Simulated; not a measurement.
Consider CaF2 in the fluorite structure (space group Fm-3m, No. 225; a = 5.511 Å). Axes: x, y, z lie along the cube axes.

The values are results of PBE/PAW, spin-orbit coupling left out, not measurements.

Before the change:

```
Property            Value
---------------  --------
Volume per atom  13.95 Å³
```

The change: biaxial strain −4.89 %, plane normal [001], relaxed out of plane (Cartesian); in-plane vectors clamped, the third vector and the atoms free.

### Question
Estimate the effect on the volume per atom.

### Answer
The volume per atom shrinks by 0.97 Å³ (13.95 Å³ → 12.98 Å³).

### Question
Predict the new in-plane stress.

### Answer
The mean in-plane stress (compression positive) comes out as +9.9 GPa.

Whether these cells are dynamically stable was not tested.
